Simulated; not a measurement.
System: AgI (Fm-3m, No. 225, 2 atoms in the cell; start mp-22919; the rock salt phase, which AgI takes under pressure). Method: HSE06 form with 50 % exact exchange (PAW).

Settings: plane-wave cutoff 460 eV, 8×8×8 k mesh, Fermi–Dirac smearing 0.01 eV, no spin polarisation, scalar-relativistic PAW data made under PBE.

Cell (relaxed with PBEsol):

AgI has the cubic space group Fm-3m (No. 225), the rock salt structure, Pearson symbol cF8. Cell: a = 5.9852 Å, b = 5.9852 Å, c = 5.9852 Å, α = 90.00°, β = 90.00°, γ = 90.00°. Ag on 4a is surrounded by 6 I at 2.993 Å (octahedral). I on 4b is surrounded by 6 Ag at 2.993 Å (octahedral). (Neighbours: up to the widest gap in distance over summed covalent radii, below 1.35, at either atom; cation-cation and far metal-metal contacts left out.)
(The calculation used a cell of 2 atoms; values per cell refer to that cell.)

Predict the band gap and smallest direct gap on the k points sampled.


- band gap = 2.83 eV (on the SCF k mesh)
- smallest direct gap on the k points sampled = 4.95 eV

Note: cell and atoms aren't relaxed at this level (pressure 3.5 GPa).

Spin–orbit coupling is not included; with these elements it can move the gap by several tenths of an eV or more.

Computed values are for the static lattice.

Cost on a shared machine: about 3 core-minutes (a rough figure).

A start named mp-… is a Materials Project structure, which need not be a measured phase.
